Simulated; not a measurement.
Base system: BeTe in the zinc blende structure (space group F-43m, No. 216; a = 5.6637 Å). Axes: x, y, z lie along the cube axes.

Method: PBE (plane waves to 420 eV, PAW, no SOC).

Strains are applied to the cell and any free atomic positions relax; under biaxial strain the out-of-plane vector relaxes too; under stress the whole cell relaxes.

One change was made to it. Results:

The smallest direct gap falls by 0.576 eV, from 3.64 eV to 3.07 eV; the valence-band top at Γ (three highest levels, from the VBM) goes from 0.00, 0.00, 0.00 eV to 0.00, -0.35, -0.35 eV.

Problem. Which of these changes matches the shifts?
A) biaxial strain +1.02 %, plane normal [001], relaxed out of plane
B) biaxial strain +4.51 %, plane normal [001], relaxed out of plane
C) tensor shear ε_yz = −3.44 %
D) uniaxial stress, 1 GPa tension along x

Solution. B, biaxial strain +4.51 %, plane normal [001], relaxed out of plane. For comparison, the valence-band top at Γ in the other runs: biaxial strain +1.02 %, plane normal [001], relaxed out of plane gives 0.00, -0.09, -0.09 eV; tensor shear ε_yz = −3.44 % gives 0.00, -0.32, -0.52 eV; uniaxial stress, 1 GPa tension along x gives 0.00, 0.00, -0.09 eV.

With Te present, leaving out spin-orbit coupling can change the band edges. Beyond what the load breaks, stability against distortions was not tested.

The program is a code for electronic structure.
